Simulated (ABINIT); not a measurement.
## Short convergence ladders for InSb (R3m, 2 atoms in the cell)

```
InSb
1.0
    0.00000     3.23028     3.23028
    3.23028     0.00000     3.23028
    3.23028     3.23028     0.00000
In Sb
1 1
Direct
  0.00447   0.00447   0.00447
  0.25000   0.25000   0.25000
```

Base method: LDA (PW92), PAW (JTH v2.0 LDA PAW) (plane waves; ABINIT 10.0.3).

Base settings: pseudos = [In.LDA_PW-JTH.xml, Sb.LDA_PW-JTH.xml]; ecut = 20 Ha; pawecutdg = 40 Ha; pawxcdev = 0; occopt = 3; tsmear = 0.00036749 Ha; ngkpt = 3 3 3; nshiftk = 1; shiftk = 0 0 0; potentials = JTH v2.0 LDA PAW.

The count of work is k-points × plane waves × bands × iterations; it is no time. 

**The cutoff for other potential files**

Level: DFT, LDA (PW92), plane waves, PAW (JTH v2.0 LDA PAW, sp files where given).

In this ladder: pseudos = [In.LDA_PW-JTH_sp.xml, Sb.LDA_PW-JTH_sp.xml]; nband = 9; potentials = JTH v2.0 LDA PAW, sp files where given. Moved along: pawecutdg.

The second cell is the first with its lattice scaled by 0.98.

The mesh stays at the base's, so the ladder's end is converged at best in this setting alone.

Only quantities that move along the ladder and can be compared are tabulated.

| ecut | free energy less the last step's (meV/atom) | energy of the compressed cell less the first (meV/atom) | count of work / last |
|---|---|---|---|
| 9.5 Ha | 5.76 | 47.39 | 0.10 |
| 12 Ha | 2.82 | 47.11 | 0.14 |
| 15 Ha | 0.93 | 47.09 | 0.20 |
| 18 Ha | 0.51 | 47.02 | 0.26 |
| 21 Ha | 0.34 | 47.03 | 0.33 |
| 25 Ha | 0.17 | 47.00 | 0.46 |
| 32 Ha | 0.05 | 46.96 | 0.61 |
| 42 Ha | 0.00 | 46.97 | 1.0 |

Coarsest ecut that holds the free energy within 5 meV/atom of the last step, with all finer ones: 12 Ha, at 0.14 of the last step's count of work; the step before is off by 5.8 meV/atom.

Coarsest ecut that holds the energy of the compressed cell less the first within 0.2 meV/atom of the last step, with all finer ones: 12 Ha, at 0.14 of the last step's count of work; the step before is off by 0.41 meV/atom.

The energy difference between the two cells stays within 1 meV/atom of the last step's from 9.5 Ha on, the total only from 15 Ha on: much of the error is common to both cells and cancels.

**The density cutoff**

The mesh stays at the base's, so the ladder's end is converged at best in this setting alone.

Only quantities that move along the ladder and can be compared are tabulated.

| pawecutdg | largest difference of a force vector from the last step's (eV/Å) |
|---|---|
| 20 Ha | 0.038 |
| 25 Ha | 0.003 |
| 30 Ha | 0.004 |
| 40 Ha | 0.003 |
| 50 Ha | 0.001 |
| 80 Ha | 0.000 |

Coarsest pawecutdg that holds the forces within 0.005 eV/Å of the last step, with all finer ones: 25 Ha; the step before is off by 0.038 eV/Å.

On the base run: the starting cell has typed, rounded lattice constants, without a prior relaxation at this level. Its lattice was rescaled by up to half a per cent. One atom was moved a little off its site on purpose. The run gives no clean gap (levels at the Fermi energy touch, overlap or are partly filled at this smearing), which alone does not show that the compound is a metal. Without a gap this mesh is coarse (it stands for a supercell whose shortest vector is 14 Å).
